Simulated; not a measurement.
Consider the surface energy of the Pt(111) slab, the mean of its two faces. Reaction: 9 Pt (fcc) → cell A.

A: a slab of Pt (fcc, Fm-3m) cut along (111), 9 atoms, hexagonal cell of 2.81 Å (6.8 Å²), symmetry P-3m1, 18.3 Å thick under 16 Å of vacuum, in-plane vectors held at the crystal's; planes from bottom to top: Pt × 9; all atoms within 0.5 Å of the crystal's sites, so no reconstruction; spin state with PBE: run without spin.

Method: PAW, neutral cells at 0 K with nuclei at rest, on structures from PBE. The program runs with its default PAW set. Other levels take these structures. The lattices are those relaxed with PBE, so at other levels the solids can be strained, which can shift their values either way. No value holds a dispersion term. The runs are scalar-relativistic, without spin-orbit coupling.

Measured surface energy, not of this face alone: 2.49 J/m² (liquid surface tension extrapolated to 0 K by a phenomenological method; average over faces; as tabulated in Patra and co-workers, 2017, arXiv:1702.08515). It is no value for one ideal face, so it sets the scale and ranks no level.

Question: What do the levels (PBE, LDA, PBEsol, RPBE, r2SCAN) give beside the measured value?

Answer: 
| Method | computed (J/m²) | computed less measured |
|---|---|---|
| PBE | 1.50 | -0.99 |
| LDA | 2.12 | -0.37 |
| PBEsol | 1.93 | -0.56 |
| RPBE | 1.25 | -1.24 |
| r2SCAN | 1.74 | -0.75 |

The levels span 0.87 J/m², from RPBE (1.25) to LDA (2.12).
